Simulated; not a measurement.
**SiC: strain along the normal**

SiC (zinc blende, F-43m, 10.502 Å³/atom at rest) under an equal strain ε in the (001) plane with the normal axis free, as in a coherent film. PBE in a plane-wave DFT program (PAW, default set), 420 eV, 13×13×13 Γ-centred mesh, Fermi-Dirac smearing 0.05 eV; ions are relaxed within the symmetry of each cell.

Here s stands for strain and y for normal strain.

```csv
strain (%),normal strain (%)
-1.50,0.98
-1.00,0.65
-0.50,0.33
0.00,0.00
0.50,-0.33
1.00,-0.67
1.50,-1.01
3.00,?
```

Fit y of the 7 rows that show it with a straight line. Means: s 0, y -0.007. About the means, the sum of products is -4.6350 and the sum of squares of s is 7.0000; the slope is their ratio. Least squares gives y = -0.007 - 0.6621·s. Residuals (row less fit): -0.006, -0.005, 0.006, 0.007, 0.008, -0.001, -0.010; standard error 0.008 (degrees of freedom: 5). The slope, -0.66 ± 0.00, is the elastic response of the normal axis, −2C12/C11 for this plane.

Task: What does the fit predict for y at s = 3.00, and how far is the calculated value from it?

Result: y = -0.007 - 0.6621 × 3.0 = -1.993%. The calculation gives -2.06%, 0.067% below the prediction (2.2 % of the range of y in the table). The row lies outside the fitted rows, so this is an extrapolation. From the scatter of the fitted rows alone, a prediction at this place has a standard error of 0.012%, so the miss is 5.6 times that.

One order more, fitted to all 13 runs of the series, follows each within 0.01, so the miss is the next term of a smooth law. Rows are the converged runs of the series near zero and its far end; series whose fitted rows scatter by over a few per cent of the range, as at a crossing or softening among them, aren't shown in this form. Most that stay on the fit to the last digits aren't either.
